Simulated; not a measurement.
Start of a relaxation of (SiC)4/(AlN)4 wurtzite (10-10) superlattice on AlN (SiC held in this type, which need not be the stable form):

```
CELL_PARAMETERS angstrom
      3.13023     0.00000     0.00000
      0.00000     5.01815     0.00000
      0.00000     0.00000    21.53691
ATOMIC_POSITIONS crystal
  Si 0.00000 0.00000 0.00000
  C  0.00000 0.37600 0.00000
  Si 0.50000 0.50000 0.04138
  C  0.50000 0.87600 0.04138
  Si 0.50000 0.00000 0.12413
  C  0.50000 0.37600 0.12413
  Si 0.00000 0.50000 0.16550
  C  0.00000 0.87600 0.16550
  Si 0.00000 0.00000 0.24826
  C  0.00000 0.37600 0.24826
  Si 0.50000 0.50000 0.28963
  C  0.50000 0.87600 0.28963
  Si 0.50000 0.00000 0.37239
  C  0.50000 0.37600 0.37239
  Si 0.00000 0.50000 0.41376
  C  0.00000 0.87600 0.41376
  Al 0.00000 0.00000 0.49710
  N  0.00000 0.37600 0.49710
  Al 0.50000 0.50000 0.53905
  N  0.50000 0.87600 0.53905
  Al 0.50000 0.00000 0.62297
  N  0.50000 0.37600 0.62297
  Al 0.00000 0.50000 0.66492
  N  0.00000 0.87600 0.66492
  Al 0.00000 0.00000 0.74884
  N  0.00000 0.37600 0.74884
  Al 0.50000 0.50000 0.79080
  N  0.50000 0.87600 0.79080
  Al 0.50000 0.00000 0.87471
  N  0.50000 0.37600 0.87471
  Al 0.00000 0.50000 0.91667
  N  0.00000 0.87600 0.91667
```

Calculation: PBE (plane waves to 420 eV, PAW). No spin–orbit coupling. Its k-point mesh 8×5×1, Fermi–Dirac width 0.01 eV.

Held fixed: cell quantities a, b, angles; free forces relaxed under 0.02 eV/Å.

What does it relax into, and how much energy is released?

The energy falls by 0.322 eV, and the end has space group Pmc2_1, which the start had and the run cannot lower.

```
CELL_PARAMETERS angstrom
      3.13023     0.00000     0.00000
      0.00000     5.01815     0.00000
      0.00000     0.00000    21.53901
ATOMIC_POSITIONS crystal
  Si 0.00000 0.99461 0.00026
  C  0.00000 0.36538 0.00265
  Si 0.50000 0.48692 0.04209
  C  0.50000 0.86566 0.03959
  Si 0.50000 0.99011 0.12356
  C  0.50000 0.36740 0.12550
  Si 0.00000 0.48929 0.16612
  C  0.00000 0.86706 0.16435
  Si 0.00000 0.98929 0.24764
  C  0.00000 0.36706 0.24941
  Si 0.50000 0.49011 0.29020
  C  0.50000 0.86740 0.28827
  Si 0.50000 0.98692 0.37167
  C  0.50000 0.36566 0.37417
  Si 0.00000 0.49461 0.41350
  C  0.00000 0.86538 0.41111
  Al 0.00000 0.00125 0.49694
  N  0.00000 0.38817 0.49485
  Al 0.50000 0.50930 0.53804
  N  0.50000 0.88884 0.54045
  Al 0.50000 0.00738 0.62355
  N  0.50000 0.38922 0.62185
  Al 0.00000 0.50802 0.66428
  N  0.00000 0.88940 0.66571
  Al 0.00000 0.00802 0.74948
  N  0.00000 0.38940 0.74805
  Al 0.50000 0.50738 0.79022
  N  0.50000 0.88922 0.79191
  Al 0.50000 0.00930 0.87572
  N  0.50000 0.38884 0.87332
  Al 0.00000 0.50125 0.91682
  N  0.00000 0.88817 0.91891
```
